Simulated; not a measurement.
Here is the system:

```xyz
2
Lattice="0.0000 2.1009 2.1343 2.1009 0.0000 2.1343 2.1009 2.1009 0.0000" Properties=species:S:1:pos:R:3 pbc="T T T"
Mg     0.0000     0.0000     0.0000
O      2.1009     2.1009     2.1343
```

Calculation: PBE, rigid bands (plane waves, PAW, scalar-relativistic). Condition of this run: uniaxial stress along [001] of -3 GPa (compression positive) (the target of the relaxation). How the cell was made: cell and atoms relaxed with PBEsol, then loaded as said.

Problem. What conductivity effective mass do dilute electrons have at 300 K?

Solution. 0.36 (x), 0.36 (y), 0.35 (z) mₑ.

Problem. What conductivity effective mass do dilute holes have at 300 K?

Solution. 2.3 mₑ.

Problem. And the band gap?

Solution. 4.64 eV at this level; semilocal functionals usually fall short of the measured gap.

Rigid bands, one relaxation time for all states, no polarons. Spin-orbit coupling is left out. Geometry: cell and atoms relaxed with PBEsol.
